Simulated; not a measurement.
Effect of pressure 22.5 GPa on LiTaO3

Base system: LiTaO$_{3}$ (space group R3c, No. 161; a = 5.137 Å, c = 13.801 Å (hexagonal axes)).

Modification: a hydrostatic pressure of 22.5 GPa.

Level of theory: Kohn–Sham DFT with the r2SCAN functional, run with PAW and 500 eV plane waves, spin-orbit coupling left out. Settings: 8×8×8 k-points, 0.05 eV Fermi–Dirac smearing.

```tsv
quantity	base	changed	shift
volume per atom	10.51 Å³	9.24 Å³	-1.27 Å³
density	7.45 g/cm³	8.48 g/cm³	+1.03 g/cm³
c/a ratio	2.687	2.727	+0.040
enthalpy H = E + PV relative to the base's energy	–	+1.38 eV/atom	–
band gap (an upper bound: an edge found on the path is not a true extremum; both cells)	4.36 eV	4.74 eV	+0.38 eV
```

Final structure:

```
LiTaO3
1.0
    2.44798     1.41334     4.44977
   -2.44798     1.41334     4.44977
    0.00000    -2.82669     4.44977
Li Ta O
2 2 6
Cartesian
  0.00000   0.00000   9.32365
  0.00000   0.00000   2.64899
  0.00000   0.00000  13.18387
  0.00000   0.00000   6.50921
 -0.72961   1.33429   7.84792
  1.52034  -0.03528   7.84792
 -0.79072  -1.29901   7.84792
  0.92765   1.37806   5.62303
  0.72961  -1.49240   5.62303
 -1.65726   0.11433   5.62303
```

Spin-orbit coupling, missing from the scalar runs, can matter with Ta. Load acts through the strain it causes; cell and atoms are relaxed under it. Stability against distortions was not tested. Competing high-pressure phases were not computed.
